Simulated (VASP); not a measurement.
**SrCl2: energy against strain**

SrCl2 (fluorite, Fm-3m, 29.066 Å³/atom and stress up to 0.07 GPa in the relaxed cell, cube axes along x, y and z) under a strain ε along a cube axis (axis z), the other axes held. PBE in VASP (plane waves, PAW), 480 eV, 8×8×8 Γ-centred mesh, Gaussian smearing 0.05 eV; ions are relaxed, or left where forces stay under 0.02 eV/Å, within the symmetry of each cell.

Here s stands for strain and y for E less E0.

```csv
strain (%),E less E0 (meV/atom)
-1.50,1.83
-1.00,0.90
-0.50,0.29
0.00,0.00
0.50,0.01
1.00,0.32
1.50,0.92
3.00,?
```

Taking a parabola for y over the 7 complete rows: Least squares gives y = -0.002 - 0.2979·s + 0.6119·s². Residuals (row less fit): 0.008, -0.008, -0.010, 0.002, 0.008, 0.008, -0.008; standard error 0.010 (degrees of freedom: 4). Twice the quadratic coefficient over the volume, 2 × 0.6119 meV × 10⁴ × 0.1602 / 29.066 Å³, is the elastic constant C11 = 67.5 ± 0.5 GPa (± standard error of the fit, which holds the terms cut off). The slope at zero strain is steeper than the stress of the relaxed cell accounts for: at a fixed cutoff the plane-wave basis grows with the cell, which lowers the energy of stretched cells a little (Pulay stress). The linear term is thus partly a basis effect, not a property of SrCl2.

Task: Estimate the missing y (s = 3.00); what did the run itself give?

Result: y = -0.002 - 0.2979 × 3.0 + 0.6119 × 3.0² = 4.611 meV/atom. The calculation gives 4.39 meV/atom, 0.221 meV/atom below the prediction (5.0 % of the range of y in the table). The row lies outside the fitted rows, so this is an extrapolation. From the scatter of the fitted rows alone, a prediction at this place has a standard error of 0.039 meV/atom, so the miss is 5.7 times that.

A polynomial of degree 3 through the 12 other runs of the series gives 4.38 there, so most of the miss is curvature that the fit leaves out. Rows are the converged runs of the series near zero and its far end, less any whose ions stayed unrelaxed beside relaxed ones; series whose fitted rows scatter by over a few per cent of the range, as at a crossing or softening among them, aren't shown in this form. Most that stay on the fit to the last digits aren't either.
